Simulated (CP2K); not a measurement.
## Input and output of a self-consistent single point for CaHCl (P4/nmm, 6 atoms in the cell) (CP2K)

Computed with PBEsol, GPW, DZVP-MOLOPT-SR-GTH basis, GTH-PBE potentials (GTH_POTENTIALS) (CP2K 2026.2).

This input was run:

```
&GLOBAL
  PROJECT scf
  RUN_TYPE ENERGY_FORCE
  PRINT_LEVEL MEDIUM
&END GLOBAL
&FORCE_EVAL
  METHOD Quickstep
  STRESS_TENSOR ANALYTICAL
  &DFT
    BASIS_SET_FILE_NAME BASIS_MOLOPT
    POTENTIAL_FILE_NAME GTH_POTENTIALS
    &QS
      METHOD GPW
      EPS_DEFAULT 1E-11
    &END QS
    &MGRID
      CUTOFF 500
      REL_CUTOFF 40
      NGRIDS 5
    &END MGRID
    &SCF
      SCF_GUESS ATOMIC
      EPS_SCF 1E-6
      MAX_SCF 100
      ADDED_MOS 7
      &DIAGONALIZATION
        ALGORITHM STANDARD
      &END DIAGONALIZATION
      &MIXING
        METHOD BROYDEN_MIXING
        ALPHA 0.2
        NBUFFER 12
        BETA 1
      &END MIXING
      &SMEAR ON
        METHOD FERMI_DIRAC
        ELECTRONIC_TEMPERATURE [K] 1578.21
      &END SMEAR
    &END SCF
    &KPOINTS
      SCHEME MONKHORST-PACK 6 6 4
      GAMMA_CENTERED T
    &END KPOINTS
    &XC
      &XC_FUNCTIONAL
        &PBE
          PARAMETRIZATION PBESOL
        &END PBE
      &END XC_FUNCTIONAL
    &END XC
    &PRINT
      &MO
        EIGENVALUES T
        OCCUPATION_NUMBERS T
        NDIGITS 8
        FILENAME mo
        &EACH
          QS_SCF 0
        &END EACH
        ADD_LAST NUMERIC
      &END MO
      &MULLIKEN ON
      &END MULLIKEN
    &END PRINT
  &END DFT
  &SUBSYS
    &CELL
      A 3.84400000 0.00000000 0.00000000
      B 0.00000000 3.84400000 0.00000000
      C 0.00000000 0.00000000 6.83700000
      PERIODIC XYZ
    &END CELL
    &COORD
      SCALED
      Cl       0.50000000     0.00000000     0.64950000
      Cl       0.00000000     0.50000000     0.35050000
      H        0.00000000     0.00000000     0.00000000
      H        0.50000000     0.50000000     0.00000000
      Ca       0.50000000     0.00000000     0.19490000
      Ca       0.00000000     0.50000000     0.80510000
    &END COORD
    &KIND Cl
      BASIS_SET DZVP-MOLOPT-SR-GTH
      POTENTIAL GTH-PBE-q7
    &END KIND
    &KIND H
      BASIS_SET DZVP-MOLOPT-SR-GTH
      POTENTIAL GTH-PBE-q1
    &END KIND
    &KIND Ca
      BASIS_SET DZVP-MOLOPT-SR-GTH
      POTENTIAL GTH-PBE-q10
    &END KIND
  &END SUBSYS
  &PRINT
    &FORCES ON
    &END FORCES
    &STRESS_TENSOR ON
    &END STRESS_TENSOR
  &END PRINT
&END FORCE_EVAL
```

Log, with long lists cut:

```
 GLOBAL| Method name                                                        CP2K
 GLOBAL| Project name                                                        scf
 GLOBAL| Run type                                                   ENERGY_FORCE

 CELL| Volume [angstrom^3]:                                           101.025809
 CELL| Vector a [angstrom]:       3.844     0.000     0.000   |a| =     3.844000
 CELL| Vector b [angstrom]:       0.000     3.844     0.000   |b| =     3.844000
 CELL| Vector c [angstrom]:       0.000     0.000     6.837   |c| =     6.837000
 CELL| Angle (b,c), alpha [degree]:                                    90.000000
 CELL| Angle (a,c), beta  [degree]:                                    90.000000
 CELL| Angle (a,b), gamma [degree]:                                    90.000000
 CELL| Numerically orthorhombic:                                             YES
 CELL| Periodicity                                                           XYZ

 DFT| Spin restricted Kohn-Sham (RKS) calculation                            RKS
 DFT| Multiplicity                                                             1
 DFT| Number of spin states                                                    1
 DFT| Charge                                                                   0
 DFT| XC density smoothing                                                  NONE
 DFT| XC derivatives                                                          PW

 QS| Method:                                                                 GPW
 QS| Density plane wave grid type                        NON-SPHERICAL FULLSPACE
 QS| Number of grid levels:                                                    5
 QS| Density cutoff [a.u.]:                                                250.0
 QS| Multi grid cutoff [a.u.]: 1) grid level                               250.0
   [... lines left out ...]
 BRILLOUIN| Wavefunction type                                            COMPLEX
 BRILLOUIN| List of Kpoints [2 Pi/Bohr]                                       76
 BRILLOUIN| Number           Weight            X              Y              Z
 BRILLOUIN|     1           0.01389       -0.33333       -0.33333       -0.25000
 BRILLOUIN|     2           0.01389       -0.33333       -0.33333        0.00000
 BRILLOUIN|     3           0.01389       -0.33333       -0.33333        0.25000
   [... 73 lines left out ...]
 *******************************************************************************

 Extrapolation method: initial_guess

 Re-scaling the density matrix to get the right number of electrons
                  # Electrons              Trace(P)               Scaling factor
                           36                36.000                        1.000

 Number of electrons:                                                         36
 Number of occupied orbitals:                                                 18
 Number of molecular orbitals:                                                25

 Number of orbital functions:                                                 64
 Number of independent orbital functions:                                     64
 SCF WAVEFUNCTION OPTIMIZATION

  Step     Update method      Time    Convergence         Total energy    Change
     1 NoMix/Diag. 0.20E+00      -     1.86203544      -104.6643946191 -1.05E+02
     2 Broy./Diag. 0.20E+00      -     0.00668689      -104.1290080755  5.35E-01
     3 Broy./Diag. 0.20E+00      -     0.02380298      -104.3958276120 -2.67E-01
     4 Broy./Diag. 0.20E+00      -     0.00287768      -104.6311765541 -2.35E-01
     5 Broy./Diag. 0.20E+00      -     0.00618936      -104.6218278454  9.35E-03
     6 Broy./Diag. 0.20E+00      -     0.00214489      -104.6090798921  1.27E-02
     7 Broy./Diag. 0.20E+00      -     0.00141455      -104.6125850960 -3.51E-03
   [... 3 lines left out ...]
    11 Broy./Diag. 0.20E+00      -     0.00000929      -104.6118415642 -3.28E-05
    12 Broy./Diag. 0.20E+00      -     0.00000450      -104.6119574116 -1.16E-04
    13 Broy./Diag. 0.20E+00      -     0.00000130      -104.6120227151 -6.53E-05
    14 Broy./Diag. 0.20E+00      -     0.00000114      -104.6120351135 -1.24E-05
    15 Broy./Diag. 0.20E+00      -     0.00000025      -104.6120346431  4.70E-07
  *** SCF run converged in    15 steps ***

  Electronic density on regular grids:        -36.0000000000        0.0000000000
  Core density on regular grids:               35.9999999998       -0.0000000002
  Total charge density on r-space grids:       -0.0000000002
  Total charge density g-space grids:          -0.0000000002

  Overlap energy of the core charge distribution:               0.00000000000000
  Self energy of the core charge distribution:               -214.91247929394663
  Core Hamiltonian energy:                                     50.35638296754492
  Hartree energy:                                              76.62261932923759
  Exchange-correlation energy:                                -16.67855762841315
  Electronic entropic energy:                                  -0.00000001755293
  Fermi energy:                                                 0.21700537724869

  Total energy:                                              -104.61203464313031
  Total energy (extrapolated to T->0):                       -104.61203463435385

                     Mulliken Population Analysis

 #  Atom  Element  Kind  Atomic population                           Net charge
       1     Cl       1          7.376336                             -0.376336
       2     Cl       1          7.376336                             -0.376336
       3     H        2          0.961249                              0.038751
       4     H        2          0.961249                              0.038751
       5     Ca       3          9.662415                              0.337585
       6     Ca       3          9.662415                              0.337585
 # Total charge                             36.000000                 -0.000000

 ENERGY| Total FORCE_EVAL ( QS ) energy [hartree]           -104.612032281066476

 FORCES| Atomic forces [hartree/bohr]
 FORCES|   Atom     x               y               z               |f|
 FORCES|      1  1.94676513E-12  1.95249100E-12  4.41284815E-04   4.41284815E-04
 FORCES|      2 -6.45342699E-13 -6.50369178E-13 -4.41276470E-04   4.41276470E-04
 FORCES|      3  5.23030369E-14  4.28241188E-13 -1.86727970E-09   1.86727975E-09
 FORCES|      4  4.28485227E-13  5.33461539E-14 -6.84342057E-10   6.84342193E-10
 FORCES|      5  1.06875732E-11  1.07192416E-11 -1.34822963E-03   1.34822963E-03
 FORCES|      6  1.29302696E-11  1.29009141E-11  1.34822383E-03   1.34822383E-03
 FORCES| Sum     2.54000535E-11  2.54038649E-11  5.83824005E-13
 FORCES| Total atomic force                                       3.59285391E-11

 STRESS| Analytical stress tensor [bar]
 STRESS|                        x                   y                   z
 STRESS|      x       -2.42753086717E+04   6.98765728137E-06   6.05348912977E-08
 STRESS|      y        6.98765728137E-06  -2.42753073667E+04   6.10175879138E-08
 STRESS|      z        6.05348912977E-08   6.10175879138E-08  -1.83486716830E+04
 STRESS| 1/3 Trace                                            -2.22997625738E+04
```

The run converged in 15 iterations.

The starting cell comes from a database of published, mostly measured structures (it also holds non-ambient and calculated ones), without a prior relaxation at this level. Values carry the incompleteness of an atom-centred basis. The potentials were made for another functional than the one used.
